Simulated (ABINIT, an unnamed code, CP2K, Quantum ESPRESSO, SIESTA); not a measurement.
# Code comparison for BaTlO₃ (Pm-3m, 5 atoms in the cell)

Self-consistent single point.

```
BaTlO3
1.0
    4.35024     0.00000     0.00000
    0.00000     4.35024     0.00000
    0.00000     0.00000     4.35024
Ba Tl O
1 1 3
Direct
  0.00000   0.00000   0.00000
  0.50000   0.50000   0.50000
  0.50000   0.50000   0.00000
  0.00000   0.50000   0.50000
  0.50000   0.00000   0.50000
```

All programs got the same cell, k-point mesh and kind of occupations (in the unnamed code's words: kpoints.mp_grid.grid = 8 8 8; scf.occupations.method = gaussian; scf.occupations.width = 0.272 eV); potentials, basis and cutoffs are each program's usual ones.

| code | model | pressure (GPa) | k-points | cutoff |
|---|---|---|---|---|
| CP2K | PBEsol, GPW, DZVP-MOLOPT-SR-GTH basis, GTH-PBE potentials (GTH_POTENTIALS) | -1.06 | 260 | grid 500 Ry |
| Quantum ESPRESSO | PBEsol, GBRV 1.5 ultrasoft (PBESOL) pseudopotentials | -4.87 | 35 | 40 Ry |
| SIESTA | GGA PBEsol, numerical atomic orbitals DZP, PseudoDojo PBEsol standard norm-conserving potentials (rewritten from UPF to PSML) | 0.79 | 296 | grid 300 Ry |
| unnamed code | PBEsol, PAW files made with PBE | -4.88 | 35 | default |
| ABINIT | PBEsol, norm-conserving pseudopotentials (PseudoDojo nc-sr-04 PBEsol standard) | -4.24 | 35 | 42 Ha |

The spread over the programs that give each value: pressure within 5.67 GPa.

The starting cell comes from a database of computed structures (which also holds hypothetical and non-ambient phases and stackings), without a prior relaxation at this level. On the unnamed code's run: Spin-orbit coupling is off. In the base run, with a pressure of about -5 GPa the cell is away from its equilibrium volume at this level.

Q: Why do the programs differ, and what cannot be compared?

A: Differences of this kind can come from the potentials, where these differ, and from what each basis and cutoff leave unconverged. The zero of total energies and Fermi levels follows the potentials and each program's conventions, so they are not compared here. CP2K and SIESTA use small atom-centred bases, whose incompleteness enters pressures, forces and empty levels differently from a plane-wave cutoff. The unnamed code's pressure is given at a fixed set of plane waves, as the other plane-wave codes print theirs; with its correction for the finite basis it is -4.59 GPa (the shift of 0.29 GPa shows how far the cutoff is from converged). The pressure of CP2K (cutoff grid 500 Ry) stands apart; its basis, cutoff or potentials may be behind it, which these runs do not show. The pressure of SIESTA (cutoff grid 300 Ry) stands apart too; ABINIT uses the same PseudoDojo set with plane waves and gives -4.24 GPa, so SIESTA's basis or grid is a likelier cause than the potentials. The programs reduce the same mesh by symmetry to different extents, which changes the work and not the result.

Left out of this page: GPAW, Elk and FLEUR (not drawn, or without a comparable value).

The unnamed code is a quantum-chemistry and plane-wave program.

Keys are those of the unnamed code.
